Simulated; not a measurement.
A 107-atom cell of Al vacancy in fcc Al, charge 0, off equilibrium (a step of a relaxation). The numbers are results of PBE, PAW (plane waves to 420 eV), not measurements. 4×4×4 shifted k-points, no spin polarisation. The relaxation began from host sites. No random moves were made, so the site's symmetry is held.

```
107
Lattice="12.126 0.000 0.000 0.000 12.126 0.000 0.000 0.000 12.126" Properties=species:S:1:pos:R:3 pbc="T T T"
Al     0.000     2.021     2.021
Al     2.021     0.000     2.021
Al     2.021     2.021     0.000
Al     0.000     0.000     4.042
Al     0.000     2.021     6.063
Al     2.021     0.000     6.063
Al     2.021     2.021     4.042
Al     0.000     0.000     8.084
Al     0.000     2.021    10.105
Al     2.021     0.000    10.105
Al     2.021     2.021     8.084
Al     0.000     4.042     0.000
Al     0.000     6.063     2.021
Al     2.021     4.042     2.021
Al     2.021     6.063     0.000
Al     0.000     4.042     4.042
Al     0.000     6.063     6.063
Al     2.021     4.042     6.063
Al     2.021     6.063     4.042
Al     0.000     4.042     8.084
Al     0.000     6.063    10.105
Al     2.021     4.042    10.105
Al     2.021     6.063     8.084
Al     0.000     8.084     0.000
Al     0.000    10.105     2.021
Al     2.021     8.084     2.021
Al     2.021    10.105     0.000
Al     0.000     8.084     4.042
Al     0.000    10.105     6.063
Al     2.021     8.084     6.063
Al     2.021    10.105     4.042
Al     0.000     8.084     8.084
Al     0.000    10.105    10.105
Al     2.021     8.084    10.105
Al     2.021    10.105     8.084
Al     4.042     0.000     0.000
Al     4.042     2.021     2.021
Al     6.063     0.000     2.021
Al     6.063     2.021     0.000
Al     4.042     0.000     4.042
Al     4.042     2.021     6.063
Al     6.063     0.000     6.063
Al     6.063     2.021     4.042
Al     4.042     0.000     8.084
Al     4.042     2.021    10.105
Al     6.063     0.000    10.105
Al     6.063     2.021     8.084
Al     4.042     4.042     0.000
Al     4.042     6.063     2.021
Al     6.063     4.042     2.021
Al     6.063     6.063     0.000
Al     4.042     4.042     4.042
Al     4.042     6.063     6.063
Al     6.063     4.042     6.063
Al     6.063     6.063     4.042
Al     4.042     4.042     8.084
Al     4.042     6.063    10.105
Al     6.063     4.042    10.105
Al     6.063     6.063     8.084
Al     4.042     8.084     0.000
Al     4.042    10.105     2.021
Al     6.063     8.084     2.021
Al     6.063    10.105     0.000
Al     4.042     8.084     4.042
Al     4.042    10.105     6.063
Al     6.063     8.084     6.063
Al     6.063    10.105     4.042
Al     4.042     8.084     8.084
Al     4.042    10.105    10.105
Al     6.063     8.084    10.105
Al     6.063    10.105     8.084
Al     8.084     0.000     0.000
Al     8.084     2.021     2.021
Al    10.105     0.000     2.021
Al    10.105     2.021     0.000
Al     8.084     0.000     4.042
Al     8.084     2.021     6.063
Al    10.105     0.000     6.063
Al    10.105     2.021     4.042
Al     8.084     0.000     8.084
Al     8.084     2.021    10.105
Al    10.105     0.000    10.105
Al    10.105     2.021     8.084
Al     8.084     4.042     0.000
Al     8.084     6.063     2.021
Al    10.105     4.042     2.021
Al    10.105     6.063     0.000
Al     8.084     4.042     4.042
Al     8.084     6.063     6.063
Al    10.105     4.042     6.063
Al    10.105     6.063     4.042
Al     8.084     4.042     8.084
Al     8.084     6.063    10.105
Al    10.105     4.042    10.105
Al    10.105     6.063     8.084
Al     8.084     8.084     0.000
Al     8.084    10.105     2.021
Al    10.105     8.084     2.021
Al    10.105    10.105     0.000
Al     8.084     8.084     4.042
Al     8.084    10.105     6.063
Al    10.105     8.084     6.063
Al    10.105    10.105     4.042
Al     8.084     8.084     8.084
Al     8.084    10.105    10.105
Al    10.105     8.084    10.105
Al    10.105    10.105     8.084
```

Question: Which atoms (counted from 1) feel the largest forces, and how much energy is released by the end of this relaxation?

Answer: 
```json
[
 {"atom": "Al1", "Fx": "0.00", "Fy": "-0.17", "Fz": "-0.17", "size (eV/Å)": "0.24"},
 {"atom": "Al2", "Fx": "-0.17", "Fy": "0.00", "Fz": "-0.17", "size (eV/Å)": "0.24"},
 {"atom": "Al3", "Fx": "-0.17", "Fy": "-0.17", "Fz": "0.00", "size (eV/Å)": "0.24"},
 {"atom": "Al9", "Fx": "0.00", "Fy": "-0.17", "Fz": "0.17", "size (eV/Å)": "0.24"},
 {"atom": "Al10", "Fx": "-0.17", "Fy": "0.00", "Fz": "0.17", "size (eV/Å)": "0.24"},
 {"atom": "Al27", "Fx": "-0.17", "Fy": "0.17", "Fz": "0.00", "size (eV/Å)": "0.24"},
 {"atom": "Al25", "Fx": "0.00", "Fy": "0.17", "Fz": "-0.17", "size (eV/Å)": "0.24"},
 {"atom": "Al33", "Fx": "0.00", "Fy": "0.17", "Fz": "0.17", "size (eV/Å)": "0.24"},
 {"atom": "Al99", "Fx": "0.17", "Fy": "0.17", "Fz": "0.00", "size (eV/Å)": "0.24"},
 {"atom": "Al82", "Fx": "0.17", "Fy": "0.00", "Fz": "0.17", "size (eV/Å)": "0.24"},
 {"atom": "Al74", "Fx": "0.17", "Fy": "0.00", "Fz": "-0.17", "size (eV/Å)": "0.24"},
 {"atom": "Al75", "Fx": "0.17", "Fy": "-0.17", "Fz": "0.00", "size (eV/Å)": "0.24"}
]
```
Relaxation lowers the energy by 0.084 eV.
